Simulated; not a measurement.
Start of a relaxation of CaF2-ML on WTe2 (WTe2 trigonal-prismatic (1H), a metastable form; facing F atop Te, held by symmetry; CaF2-ML a predicted or substrate-bound sheet, here free; layers strained to one cell):

```
CELL_PARAMETERS angstrom
      3.51016     0.00000     0.00000
     -1.75508     3.03989     0.00000
      0.00000     0.00000    26.62000
ATOMIC_POSITIONS crystal
  Te 0.66667 0.33333 0.33809
  W  0.33333 0.66667 0.40609
  Te 0.66667 0.33333 0.47408
  F  0.66667 0.33333 0.59053
  Ca 0.33333 0.66667 0.62622
  F  0.00000 0.00000 0.66191
```

Level of theory: PBE+D3(BJ) (plane waves to 420 eV, PAW). Scalar-relativistic, without spin–orbit coupling. Its k-point mesh 9×9×1, Fermi–Dirac width 0.01 eV. A dipole correction is on.

Held fixed: the whole cell; free forces relaxed under 0.012 eV/Å.

**Question.** What does it relax into, and how much energy is released?

**Answer.** The energy falls by 0.059 eV, and the end has space group P3m1, which the start had and the run cannot lower; the largest move of an atom within the cell is 0.269 Å (F6).

```
CELL_PARAMETERS angstrom
      3.51016     0.00000     0.00000
     -1.75508     3.03989     0.00000
      0.00000     0.00000    26.62000
ATOMIC_POSITIONS crystal
  Te 0.66667 0.33333 0.32936
  W  0.33333 0.66667 0.39786
  Te 0.66667 0.33333 0.46635
  F  0.66667 0.33333 0.59702
  Ca 0.33333 0.66667 0.63431
  F  0.00000 0.00000 0.67202
```
